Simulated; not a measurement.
Starting structure for Br on the 1x1 (111) surface of fcc Ag, one in a 1x1 cell, started at the site 'hollow Ag-Ag-Ag over Ag at depth 4.7 Å'.

```yaml
crystal:
  lattice:
    - [2.93338, 0.00000, 0.00000]
    - [-1.46669, 2.54038, 0.00000]
    - [0.00000, 0.00000, 26.50000]
  atoms:
    - { symbol: Ag, position: [0.33333, 0.66667, 0.36572] }
    - { symbol: Ag, position: [0.66667, 0.33333, 0.45551] }
    - { symbol: Ag, position: [0.00000, 0.00000, 0.54449] }
    - { symbol: Ag, position: [0.33333, 0.66667, 0.63428] }
    - { symbol: Br, position: [0.66667, 0.33333, 0.71503] }
```

All values below come from PBE (plane waves to 420 eV, PAW).

Model: 5-atom slab, 7.1 Å thick at the start under the adsorbate (thin: gaps and levels are the slab's own), 12x12x1 mesh, Fermi-Dirac 0.1 eV, dipole correction, 2 atoms held, the rest relaxed; held to the start's symmetry, so lower structures may exist; no spin, no spin-orbit, no U, no dispersion correction. Held atoms (counted from 1): 1, 2.

Q: Which atoms move most when this structure relaxes, how far, and what energy is gained?

A: the energy falls by 0.23 eV. At the end it is bonded to 3 Ag. In PBE this state lies 0.06 eV over the lowest of the starts that converged ('top Ag'). Moves over a fifth of the largest (Å, atoms counted from 1):

```
atom    Δx    Δy    Δz
----  ----  ----  ----
Br5   0.00  0.00  0.47
```

Path of the relaxation:

| step | E − E_final (eV) | largest force component (eV/Å) |
|---|---|---|
| 1 | 0.229 | 1.254 |
| 2 | 0.034 | 0.302 |
| 3 | 0.003 | 0.084 |
| 4 | 0.000 | 0.016 |
